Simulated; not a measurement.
Base system: PtTe2 (space group P-3m1, No. 164; a = 4.053 Å, c = 5.097 Å; layered; relaxed with 0.1 eV smearing). Axes: x lies along a and z along c of the hexagonal cell.

Structures relaxed with the program, PBE-D3(BJ), PAW, cutoff 420 eV, no spin-orbit coupling.

Base:

Simulated powder pattern, Co Kα, λ = 1.79026 Å (kinematic, ideal powder, no thermal factors, no anomalous dispersion; the 10 strongest lines at most, above 2 %, up to 2θ = 90°):

```csv
2θ (°),I/Imax (%),hkl
20.23,21,(001)
36.08,100,(011)
51.45,43,(102)
52.43,39,(110)
56.77,9.3,(111)
65.30,19,(201)
71.65,11,(103)
76.53,14,(022)
86.87,7.9,(113)
88.42,18,(121)
```

One thing is altered: uniaxial strain ε_zz = −0.57 %, all other strain components held at zero, atoms relaxed at fixed cell.

After the change:

Simulated powder pattern, Co Kα, λ = 1.79026 Å (kinematic, ideal powder, no thermal factors, no anomalous dispersion; the 10 strongest lines at most, above 2 %, up to 2θ = 90°):

| 2θ (°) | d (Å) | I/Imax (%) | hkl |
|---|---|---|---|
| 20.35 | 5.068 | 21 | (001) |
| 36.15 | 2.885 | 100 | (011) |
| 51.66 | 2.054 | 43 | (102) |
| 52.43 | 2.026 | 39 | (110) |
| 56.82 | 1.881 | 9.2 | (111) |
| 65.34 | 1.658 | 19 | (201) |
| 72.04 | 1.522 | 10 | (103) |
| 76.70 | 1.443 | 14 | (022) |
| 87.24 | 1.298 | 8.1 | (113) |
| 88.46 | 1.283 | 18 | (121) |

The indices refer to the base's conventional cell; one index is shown for lines that coincide.

No phonon test of stability was made. All final runs are without spin polarisation.
